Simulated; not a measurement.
YN (Fm-3m), r2SCAN, rigid bands. Band gap 0.54 eV, N_c = 1.24e19 cm⁻³ and N_v = 3.77e19 cm⁻³ at 300 K, conductivity masses of 0.216 mₑ (electrons) and 0.507 mₑ (holes). Take k_BT = 0.02585 eV.

What built-in voltage has an abrupt junction with N_A = 1e16 and N_D = 1e17 cm⁻³, all dopants ionised?

V_bi = E_g/e − (k_BT/e) ln(N_c N_v/(N_A N_D)) = 0.54 − 0.02585 × 13.06 = 0.20 V, for the computed gap.

Find the intrinsic carrier density and the intrinsic Fermi level.

n_i = √(N_c N_v) exp(−E_g/2k_BT) = 2.16e19 × exp(−10.44) = 6.3e14 cm⁻³. The level lies (k_BT/2) ln(N_v/N_c) = 14 meV from mid-gap (positive towards the conduction band). Each 0.1 eV added to the gap lowers n_i by a factor of 6.9.

What thermal injection velocity √(2k_BT/πm) limits a ballistic channel?

1.16e7 cm/s for electrons and 7.56e6 cm/s for holes, a ratio of √(m_h/m_e) = 1.53, for dilute carriers.

Rigid bands with the computed gap; masses take one relaxation time for all states. Spin-orbit coupling is left out; where it splits the top of the valence band, N_v and the p-type Seebeck coefficient come out somewhat high without it. Geometry: cell and atoms relaxed with PBEsol.
